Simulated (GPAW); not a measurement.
# GPAW run on YN (Fm-3m, 2 atoms in the cell): self-consistent single point

Method: PBE, GPAW PAW datasets PBE (gpaw-data 1.0.1) (plane waves; GPAW).

The input file:

```python
from ase import Atoms
from ase.units import GPa
from gpaw import GPAW

atoms = Atoms(['Y', 'N'],
              cell=[[0.000000, 2.489492, 2.489492],
                    [2.489492, 0.000000, 2.489492],
                    [2.489492, 2.489492, 0.000000]],
              scaled_positions=[[0.000000, 0.000000, 0.000000],
                                [0.500000, 0.500000, 0.500000]],
              pbc=True)

calc = GPAW(mode={'name': 'pw', 'ecut': 900},
            xc='PBE',
            kpts=(11, 11, 11),
            occupations={'name': 'methfessel-paxton', 'width': 0.1, 'order': 0},
            nbands=-4,
            convergence={'forces': 0.001, 'bands': -2},
            symmetry={'symmorphic': False, 'tolerance': 0.0005},
            maxiter=120)

atoms.calc = calc

energy = atoms.get_potential_energy()
print('Energy (eV):', round(energy, 6))
forces = atoms.get_forces()
print('Forces (eV/Ang):')
print(forces.round(5))
stress = atoms.get_stress()
print('Stress (GPa, Voigt):', (stress / GPa).round(4))
```

Output, abridged:

```
Input parameters:
  convergence: {bands: -2,
                forces: 0.001}
  kpts: [11 11 11]
  maxiter: 120
  mode: {ecut: 900,
         name: pw}
  nbands: -4
  occupations: {name: methfessel-paxton,
                order: 0,
                width: 0.1}
  symmetry: {symmorphic: False,
             tolerance: 0.0005}
  xc: PBE

species:
  Y:
    name: Yttrium
    Z: 39.0
    valence: 11
    core: 28
    charge: 0.0
    file: Y.PBE.gz

    # Using partial waves for Y as LCAO basis

  N:
    name: Nitrogen
    Z: 7.0
    valence: 5
    core: 2
    charge: 0.0
    file: N.PBE.gz

    # Using partial waves for N as LCAO basis

Reference energy: -93573.105437  # eV

Spin-paired calculation

Convergence criteria:
 Maximum [total energy] change in last 3 cyles: 0.0005 eV / valence electron
 Maximum integral of absolute [dens]ity change: 0.0001 electrons / valence electron
 Maximum integral of absolute [eigenst]ate change: 4e-08 eV^2 / valence electron
 Maximum change in the atomic [forces] across last 2 cycles: 0.001 eV/Ang OR
Maximum error relative to the maximum force is below inf
 Maximum number of scf [iter]ations: 120

Symmetries present (total): 48
Symmetries with fractional translations: 0
1331 k-points: 11 x 11 x 11 Monkhorst-Pack grid
56 k-points in the irreducible part of the Brillouin zone
       k-points in crystal coordinates                weights
   0:     0.00000000    0.00000000    0.00000000          1/1331
   1:     0.09090909    0.09090909    0.00000000          6/1331
   2:     0.09090909    0.09090909    0.09090909          8/1331
   [... 7 lines left out ...]
          ...
  55:     0.45454545    0.45454545    0.45454545          8/1331

Wave functions: Plane wave expansion
  Cutoff energy: 900.000 eV
  Number of coefficients (min, max): 1876, 1917
  Pulay-stress correction: 0.000000 eV/Ang^3 (de/decut=0.000000)

Occupation numbers: Methfessel-Paxton:
  width: 0.1000  # eV
  order: 0

Eigensolver

Densities:
  Coarse grid: 25*25*25 grid
  Fine grid: 50*50*50 grid
  Total Charge: 0.000000

Density mixing:
  Method: separate
  Backend: pulay
  Linear mixing parameter: 0.05
  old densities: 5
  Damping of long wavelength oscillations: 50

Hamiltonian:
  XC and Coulomb potentials evaluated on a 50*50*50 grid
  External potential:
    NoExternalPotential

XC parameters: PBE with 2 nearest neighbor stencil

Number of atoms: 2
Number of atomic orbitals: 17
Number of bands in calculation: 12
Number of valence electrons: 16
Bands to converge: 10

Density initialized from atomic densities
  12 bands from LCAO basis set

Atomic positions and initial magnetic moments

Positions:
   0 Y      0.000000    0.000000    0.000000    ( 0.0000,  0.0000,  0.0000)
   1 N      2.489492    2.489492    2.489492    ( 0.0000,  0.0000,  0.0000)

Unit cell:
           periodic     x           y           z      points  spacing
  1. axis:    yes    0.000000    2.489492    2.489492    25     0.1150
  2. axis:    yes    2.489492    0.000000    2.489492    25     0.1150
  3. axis:    yes    2.489492    2.489492    0.000000    25     0.1150

  Lengths:   3.520673   3.520673   3.520673
  Angles:   60.000000  60.000000  60.000000

Effective grid spacing dv^(1/3) = 0.1255

     iter     time        total  log10-change:
                         energy   eigst   dens  force
iter:   1 --:--:--   -18.606494   +0.32
iter:   2 --:--:--   -17.906740   -0.81  -0.84
iter:   3 --:--:--   -16.553045   -0.03  -0.91
iter:   4 --:--:--   -16.572952   -1.13  -1.30
iter:   5 --:--:--   -16.580833   -1.17  -1.37
iter:   6 --:--:--   -16.567963   -1.07  -1.87
iter:   7 --:--:--   -16.567442   -1.92  -2.35
iter:   8 --:--:--   -16.563619c  -2.40  -2.36
iter:   9 --:--:--   -16.561775c  -2.76  -2.37
iter:  10 --:--:--   -16.561940c  -3.12  -2.49
iter:  11 --:--:--   -16.560921c  -2.73  -2.46
iter:  12 --:--:--   -16.560793c  -3.51  -3.04
iter:  13 --:--:--   -16.560792c  -3.62  -3.79
iter:  14 --:--:--   -16.560792c  -3.92  -4.31c
iter:  15 --:--:--   -16.560792c  -3.98  -4.39c
iter:  16 --:--:--   -16.560792c  -4.33  -4.52c
iter:  17 --:--:--   -16.560792c  -4.58  -4.56c
iter:  18 --:--:--   -16.560792c  -4.87  -4.75c
iter:  19 --:--:--   -16.560792c  -5.34  -4.67c
   [... 6 lines left out ...]
iter:  26 --:--:--   -16.560792c  -6.50  -5.16c
iter:  27 --:--:--   -16.560792c  -6.82  -5.29c
iter:  28 --:--:--   -16.560792c  -7.21  -6.05c
iter:  29 --:--:--   -16.560792c  -7.25  -6.24c
iter:  30 --:--:--   -16.560792c  -7.28  -6.26c
iter:  31 --:--:--   -16.560792c  -7.56c -6.34c
iter:  32 --:--:--   -16.560792c  -7.61c -6.37c -26.92c

Converged after 32 iterations.

Dipole moment: (-0.000000, -0.000000, 0.000000) |e|*Ang

Energy contributions relative to reference atoms: (reference = -93573.105437)

Kinetic:         +9.291089
Potential:      -10.662737
External:        +0.000000
XC:             -15.049170
Entropy (-ST):   -0.000021
Local:           -0.139964
SIC:             +0.000000
--------------------------
Free energy:    -16.560803
Extrapolated:   -16.560792

Showing only first 2 kpts
 Kpt  Band  Eigenvalues  Occupancy
  0     6      7.88096    1.97564
  0     7      7.88097    1.97563
  0     8     10.95116    0.00000
  0     9     10.95116    0.00000

  1     6      7.72274    1.99999
  1     7      7.72275    1.99999
  1     8     10.60582    0.00000
  1     9     11.42691    0.00000

Fermi level: 8.04015

Gap: 0.336 eV
Transition (v -> c):
  (s=0, k=0, n=7, [0.00, 0.00, 0.00]) -> (s=0, k=50, n=8, [0.45, 0.45, 0.00])
Direct/indirect transitions are different
Direct gap: 0.775 eV
Transition at: (s=0, k=50, n=7, [0.45, 0.45, 0.00])
Energy (eV): -16.560792

Forces in eV/Ang:
  0 Y     0.00000   -0.00000   -0.00000
  1 N     0.00000   -0.00000    0.00000

Stress tensor:
     0.044647    -0.000000     0.000000
    -0.000000     0.044647     0.000000
     0.000000     0.000000     0.044647
Stress (GPa, Voigt): [ 7.1532  7.1532  7.1532  0.      0.     -0.    ]
```

The run converged in 32 iterations. GPAW prints stress with tension positive.

At such cutoffs GPAW's stress carries a finite-basis (Pulay) error, which enters relaxed cells too; its log prints stress with tension positive.

The starting cell comes from a database of computed structures (which also holds hypothetical and non-ambient phases and stackings), without a prior relaxation at this level. Its lattice was rescaled by a random factor within 2.5 % of one.

Cost on one core of a shared machine: roughly 40 s.
